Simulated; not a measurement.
**Generalised stacking-fault line: C (diamond structure), {100} plane, cut in the gap of 0.89 Å, slip along <100>**

The numbers are results of PBE (plane waves to 420 eV, PAW), not measurements.

One fault in a tilted periodic cell of 16 layers (14.286 Å high, held); atoms relax along the normal alone, which with the held height raises the peaks somewhat. Slip vector 3.571 Å long. k-points: Γ-centred 10×10×2 mesh; occupations: Fermi-Dirac, 0.050 eV; spin polarisation not allowed. No spin-orbit coupling.

(fraction of slip, γ (mJ/m²)): (0.000, 0); (0.083, 2022); (0.167, 6323); (0.250, 9822); (0.333, 13101); (0.417, 16365); (0.500, 17346); (0.583, 16365); (0.667, 13101); (0.750, 9822); (0.833, 6323); (0.917, 2021)

The highest fault energy on the line is 17300 mJ/m² at 0.50 of the slip and the inner minima (faults that can rest on this line) comes out as none on the points computed. The steepest rise (ideal shear stress of rigid slip, from neighbouring points) comes out as 140 GPa. The pressure of the held cell at the peak is 19.32 GPa.
